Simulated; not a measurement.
## Al: stress against strain

Al (fcc, Fm-3m, 16.500 Å³/atom at rest) under an equal strain ε in the (111) plane with the normal axis free, as in a coherent film. PBE in a plane-wave DFT program (PAW, default set), 420 eV, 28×28×28 Γ-centred mesh, Fermi-Dirac smearing 0.10 eV; ions are relaxed within the symmetry of each cell. Stress is positive for a compressed cell.

Here s stands for strain and y for stress xx.

```csv
strain (%),stress xx (GPa)
-1.25,1.57
-0.83,1.00
-0.42,0.48
0.00,0.00
0.42,-0.46
0.83,-0.88
1.25,-1.30
2.50,?
```

Fit y of the 7 rows that show it with a straight line. Means: s 0, y 0.059. About the means, the sum of products is -5.5427 and the sum of squares of s is 4.8556; the slope is their ratio. Least squares gives y = 0.059 - 1.1415·s. Residuals (row less fit): 0.084, -0.006, -0.058, -0.059, -0.040, 0.008, 0.068; standard error 0.064 (degrees of freedom: 5). The slope gives the biaxial elastic modulus of this plane = 114 ± 3 GPa.

Q: What does the fit predict for y at s = 2.50, and how far is the calculated value from it?

A: y = 0.059 - 1.1415 × 2.50 = -2.795 GPa. The calculation gives -2.53 GPa, 0.265 GPa above the prediction (6.5 % of the range of y in the table). The row lies outside the fitted rows, so this is an extrapolation. From the scatter of the fitted rows alone, a prediction at this place has a standard error of 0.099 GPa, so the miss is 2.7 times that.

One order more doesn't follow all runs of the series either: the slope changes along it. In a metal these values are sensitive to mesh and smearing; energies are taken to zero smearing, stresses follow the free energy. Rows are the converged runs of the series near zero and its far end; series whose fitted rows scatter by over a few per cent of the range, as at a crossing or softening among them, aren't shown in this form. Most that stay on the fit to the last digits aren't either.
